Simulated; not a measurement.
**Effect of Li interstitial (started 2.02 Å from the nearest host atom) on FeS2**

The parent structure is a 24-atom supercell of FeS2 (space group Pnnm, No. 58; a = 4.3675 Å, b = 5.3331 Å, c = 3.3444 Å; non-magnetic) at its relaxed geometry.

Modification: a neutral Li interstitial (started 2.02 Å from the nearest host atom), atoms relaxed at fixed cell, starting from a slightly rattled geometry.

Computed with PBEsol, no spin-orbit coupling. Γ-centred 4×4×4 mesh, Fermi–Dirac width 0.01 eV.

| quantity | base | changed | shift |
|---|---|---|---|
| pressure | 0.0 GPa | 5.9 GPa | +5.9 GPa |
| gap of the supercell | 0.96 eV | zero | – |
| total moment of the cell | – | 0.0 μB | – |
| largest displacement of a host atom from its site in the perfect cell | – | 0.14 Å | – |
| final site of the added atom | – | 6 S at 2.14–2.37 Å, with two Fe in the same range | – |

The magnetic state is the one reached from the starting moments; the real material's order can differ, and small cells can't hold many antiferromagnetic ones. In so small a cell the defect repeats every few ångströms: this is an ordered compound, not a dilute defect. A case with no gap was solved on a k-mesh chosen for an insulator, which is coarse for it. Seeded moments were not kept for the base. Spin-polarised in the final run: Li interstitial (started 2.02 Å from the nearest host atom); the other runs are not. The defect cell was started from zero moments and ends with 0.0 μB. It has an odd number of electrons, so a magnetic state, perhaps with a gap, could lie lower and isn't ruled out.
